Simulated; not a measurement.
A bare wurtzite GaN nanowire along [0001], 12 atoms a period, stretched and compressed along its axis from its relaxed period of 5.169 Å, atoms relaxed at each length.

Level of theory: PBE (plane waves to 420 eV, PAW). Mesh 1×1×6. No spin polarisation, so a magnetic state wasn't tested. Isolated but for its images some 11 Å away. An idealised model, cut from the bulk lattice. It keeps the symmetry and period of its start, so it need not be a minimum against all distortions. Buckling under compression is shut out by symmetry and the short period. Energies are free energies at a Fermi–Dirac width of 0.02 eV, from the unstrained cell.

| strain (%) | energy (meV a period) | axial force (nN) | PBE gap (eV) |
|---|---|---|---|
| -3.0 | +70 | -1.34 | 1.49 |
| -1.5 | +19 | -0.74 | 1.45 |
| 0.0 | 0 | -0.02 | 1.40 |
| +1.5 | +18 | +0.78 | 1.34 |
| +3.0 | +76 | +1.64 | 1.27 |
| +6.0 | +325 | +3.51 | 1.11 |

The slope of the force at zero strain is 50 nN.
